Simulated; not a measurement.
# Worked example: self-consistent single point of PtTe₂ (P-3m1, 3 atoms in the cell) in the unnamed code

Level of theory: PBE (plane waves, PAW; the unnamed code).

The input file:

Unnamed-code input:
```yaml
# PtTe2
crystal:
  lattice:
    - [2.01500000, -3.49008238, 0.00000000]
    - [2.01500000, 3.49008238, 0.00000000]
    - [0.00000000, 0.00000000, 5.22000000]
  atoms:
    - { symbol: Te, position_ang: [2.01500000, 1.16336082, 1.32588000] }
    - { symbol: Te, position_ang: [2.01500000, -1.16336082, 3.89412000] }
    - { symbol: Pt, position_ang: [0.00000000, 0.00000000, 0.00000000] }
kpoints:
  mp_grid:
    grid: [10, 10, 7]
hamiltonian:
  xc: pbe
  pseudopotentials:
    kind: paw
scf:
  occupations:
    method: gaussian
    width: 0.2
output:
  forces: true
  eigenvalues: true
  stress: true
```

The program printed (abridged):

```
WARN basis.ecutwfc = 420 eV, the default
WARN dft: RAYON_NUM_THREADS=1 ignored (pool sized by the plan → 1); use --threads N
Pseudopotentials: kind: paw
Pseudopotential: Te, paw, valence charge 16
Pseudopotential: Pt, paw, valence charge 18
Crystal: 3 atoms, lattice volume = 73.419 Å³
Basis set: ecut = 420 eV, 1421 PW (Γ), exchange–correlation on 54×54×72 points (8 copies of the dense FFT grid, shifted against one another)
Bands: 30, of which v1, the nominal top of the filled ones, is band 25 counted from 1 (24 counted from 0)
Symmetry: 12 space group operations
Space group: P-3m1 (ITA 164), of the structure as read, at distance tolerance 4.2e-5 Å
k-points: 80 of 700
Initial density: superposition of atomic densities (neutral atoms: chi_scale 0, normalization atom), corrected by the library's trained network
Initial wavefunctions: pseudopotential atomic-orbital guess
Eigensolver: davidson
Functional: x = pbe(κ = 0.804, μ = 0.2195149727645171), c = pbe(β = 0.06672455060314922)
SCF iter   1: F=—  HF=-26484.038125 eV  |F-HF|=—  |Δ(HF+E_count)|=         —  Δρ=2.56e-3  dr2=5.30e-3  ethr=1.77e-3  ⟨swp⟩=5.9  Hψ=9855  notcnv=0
all-band conjugate gradients solve this SCF's bands
preconditioner: auto → LDOS
SCF iter   2: F=—  HF=-26484.039191 eV  |F-HF|=—  |Δ(HF+E_count)|=   1.07e-3  Δρ=1.89e-3  dr2=4.23e-3  ethr=1.06e-5  ⟨swp⟩=2.0  Hψ=4970  notcnv=0
SCF iter   3: F=—  HF=-26484.037832 eV  |F-HF|=—  |Δ(HF+E_count)|=   1.36e-3  Δρ=3.22e-4  dr2=8.18e-5  ethr=8.46e-6  ⟨swp⟩=2.0  Hψ=4055  notcnv=0
SCF iter   4: F=—  HF=-26484.037827 eV  |F-HF|=—  |Δ(HF+E_count)|=   5.29e-6  Δρ=5.96e-5  dr2=1.36e-6  ethr=1.64e-7  ⟨swp⟩=2.0  Hψ=4068  notcnv=0
iter 5 did not close the SCF: its close was put off for the readings that it lacked (scf_convergence_deferred on its scf_iter line)
SCF iter   5: F=-26484.037831 eV  HF=-26484.037831 eV  |F-HF|=6.41e-8  |Δ(HF+E_count)|=   3.53e-6  Δρ=1.02e-5  dr2=5.43e-8  ethr=2.73e-9  ⟨swp⟩=2.0  Hψ=3275  notcnv=0
SCF iter   6: F=-26484.037831 eV  HF=-26484.037831 eV  |F-HF|=1.40e-9  |Δ(HF+E_count)|=   8.52e-8  Δρ=2.06e-6  dr2=2.41e-9  ethr=1.09e-10  ⟨swp⟩=5.3  Hψ=10806  notcnv=0
SCF 1 converged in 6 iterations: F = -26484.037831 eV  dr2 = 2.41e-9
SCF converged after 6 iterations
Free energy (F): -26484.037831 eV
Harris-Foulkes:  -26484.037831 eV  (|F-HF|=1.40e-9)
Internal energy: -26484.012468 eV  (E = F + TS)
E sigma→0 (E₀):  -26484.025150 eV
Entropy (-TS):   -0.025362 eV (-8.454 meV/atom)
Fermi energy:    13.823190 eV
--- Per-component energies (eV) ---
  E_band       = -699.445158
  E_kinetic    = 1002.656161
  E_local      = -4534.084407  (includes V_loc(G=0)·N_el)
  E_nonlocal   = -421.451907
  E_hartree    = 2408.465922
  E_xc         = -512.387778
  E_vxc        = -513.902466  (∫ρ·V_xc dr)
  E_paw        = -18779.360077  (= ΣΔE_a)
  E_vpaw       = -1049.596160  (= ΣTr[D̂ρ^β])
  E_aug_tail   = -0.000155  (compensation charges beyond the density's cutoff)
  E_ewald      = -5647.850227
  E_smearing   = -0.025362  (= −TS)
  E_closure    = 0.000000  (closes the sum)
  Σ components = -26484.037831   (vs F -26484.037831, Δ=0.00e0)
--- Forces (eV/Å), atoms counted from 1 ---
  atom   1  Te     0.00000000    -0.00000000     0.59525103
  atom   2  Te    -0.00000000     0.00000000    -0.59525103
  atom   3  Pt     0.00000000     0.00000000     0.00000000
  max |Σ_I F_I| component: 1.11e-16 eV/Å
--- Stress (GPa, compression-positive) ---
        6.201813      -0.000000       0.000000
       -0.000000       6.201813       0.000000
        0.000000       0.000000       5.100806
  P = ⅓ Tr σ = 5.8348 GPa (58.348 kbar)
  The stress holds the Pulay correction. Without it, at fixed plane waves, as pw.x and ABINIT print it: P = 5.7924 GPa
--- Band table (eV; the first three rows and the last of 80) ---
  k-point 0: bands = ["-85.4101", "-39.6843", "-39.6843", "-39.5745", "-23.7776", "-23.7776", "-23.7643", "-23.7622", "-23.7622", "-23.7615", "-23.7615", "-23.7606", "-23.7525", "-23.7525", "-0.3058", "3.1314", "7.0271", "7.9322", "7.9322", [...]
  k-point 1: bands = ["-85.4101", "-39.6843", "-39.6843", "-39.5745", "-23.7768", "-23.7768", "-23.7642", "-23.7633", "-23.7633", "-23.7610", "-23.7610", "-23.7607", "-23.7526", "-23.7526", "-0.2146", "2.8136", "7.4275", "7.9474", "7.9474", [...]
  k-point 2: bands = ["-85.4101", "-39.6843", "-39.6843", "-39.5746", "-23.7747", "-23.7747", "-23.7650", "-23.7650", "-23.7637", "-23.7611", "-23.7611", "-23.7611", "-23.7529", "-23.7529", "0.0450", "2.1523", "7.9821", "7.9821", "8.2904", "9.9163", [...]
  k-point 79: bands = ["-85.4101", "-39.6869", "-39.6863", "-39.5743", "-23.7721", "-23.7706", "-23.7701", "-23.7641", "-23.7614", "-23.7606", "-23.7602", "-23.7559", "-23.7543", "-23.7541", "1.9741", "2.0584", "7.3893", "7.6486", "8.1188", [...]
```

The run converged in 6 iterations.

The starting cell has typed, rounded lattice constants, without a prior relaxation at this level. Spin-orbit coupling is off. Spin polarisation is off. With a pressure of about 6 GPa the cell is away from its equilibrium volume at this level. The unnamed code's pressure includes its estimate of the finite-basis (Pulay) stress.
